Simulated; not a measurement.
Results of LDA (PAW) for PbI2 (R-3m, No. 166, 6 atoms in the cell; start mp-569595).

Numerical settings: plane-wave cutoff 520 eV, 8×8×8 k mesh, Fermi–Dirac smearing 0.01 eV, scalar-relativistic PAW data made under PBE.

Cell (relaxed at this level):

```cif
data_I4Pb2
_chemical_formula_sum 'Pb2 I4'
_space_group_name_H-M_alt 'P 1'
_space_group_IT_number 1
_cell_length_a 13.89875
_cell_length_b 13.89875
_cell_length_c 13.89875
_cell_angle_alpha 18.495
_cell_angle_beta 18.495
_cell_angle_gamma 18.495
loop_
_space_group_symop_operation_xyz
  'x, y, z'
loop_
_atom_site_label
_atom_site_type_symbol
_atom_site_fract_x
_atom_site_fract_y
_atom_site_fract_z
_atom_site_occupancy
Pb1 Pb 0.58287 0.58287 0.58287 1
Pb2 Pb 0.41713 0.41713 0.41713 1
I1 I 0.12929 0.12929 0.12929 1
I2 I 0.87071 0.87071 0.87071 1
I3 I 0.29502 0.29502 0.29502 1
I4 I 0.70498 0.70498 0.70498 1
```

Problem. Estimate the band gap and bulk modulus B0 that the calculation returns.

Solution. 
- band gap: 1.93 eV (on the SCF k mesh)
- bulk modulus B0: 16.4 GPa

Note: the relaxation could not lower the start's symmetry, so the cell can be a saddle point above a distorted one; the bulk modulus is −V dP/dV from two relaxed cells at ±2 % in volume.

Spin–orbit coupling is not included; with these elements it can move the gap by several tenths of an eV or more.

Static lattice: no zero-point or thermal effects.

Computing time: roughly 6 core-minutes.

A start named mp-… is a Materials Project structure, which need not be a measured phase.
